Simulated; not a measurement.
Formation energy of the localised charge states of Sn on the Zn site in zinc-blende ZnS (start: the Zn site; 64-site cell, 2×2×2 shifted sampling) against the Fermi level, S-rich (Δμ(Zn) = -1.65 eV, Δμ(Sn) = -1.21 eV, bounded by SnS2 (P-3m1); only phases computed here count, gases as isolated molecules at 0 K). Calculation: PBE, PAW (plane waves to 420 eV).

Charges with a result: +2, +1, 0, −1. Others weren't obtained, and one of them could lie lower, also by skipping a charge.

Details: 64-site cell; 2×2×2 shifted k-points; host gap 2.01 eV; charged states image-corrected; no spin–orbit coupling; energies good to tenths of an eV.

Left out: charge −1 (carrier in host band states).

```csv
E_F − E_VBM (eV),q = +2,q = +1,q = 0
0.00,-0.18,0.65,1.78
0.25,0.32,0.91,1.78
0.50,0.82,1.16,1.78
0.76,1.33,1.41,1.78
1.01,1.83,1.66,1.78
1.26,2.34,1.91,1.78
1.51,2.84,2.16,1.78
1.76,3.34,2.42,1.78
2.01,3.85,2.67,1.78
```

Crossings of the lowest lines: (+2/+1) at 0.84 eV; (+1/0) at 1.12 eV.
